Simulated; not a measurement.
Seebeck coefficient (μV/K, mean over directions) of n-type SnO₂ (P4_2/mnm) against carrier density, r2SCAN, rigid bands. Computed gap 1.68 eV; densities at which minority carriers matter at this gap, or further valleys turn the trend, are left out. Conductivity mass 0.22 mₑ (harmonic mean over directions), N_c = 2.4e18 cm⁻³ at 300 K.

```json
[
 {"electron density": "1e16 cm⁻³", "300 K": "-691", "500 K": "-758"},
 {"electron density": "1e17 cm⁻³", "300 K": "(withheld)", "500 K": "-560"},
 {"electron density": "1e18 cm⁻³", "300 K": "-297", "500 K": "-363"},
 {"electron density": "3e18 cm⁻³", "300 K": "-209", "500 K": "-271"},
 {"electron density": "1e19 cm⁻³", "300 K": "-123", "500 K": "-177"},
 {"electron density": "3e19 cm⁻³", "300 K": "-67", "500 K": "-105"},
 {"electron density": "1e20 cm⁻³", "300 K": "-32", "500 K": "-53"},
 {"electron density": "3e20 cm⁻³", "300 K": "-17", "500 K": "-28"},
 {"electron density": "1e21 cm⁻³", "300 K": "-9", "500 K": "-15"}
]
```

Problem. Complete the blanks.

Solution. 
- 1e17 cm⁻³, 300 K: -493

Rigid bands with a gap fixed in temperature, one relaxation time for all states, no polarons or phonon drag, and whether or not such doping can be reached. Spin-orbit coupling is left out. Geometry: cell and atoms relaxed with PBEsol.
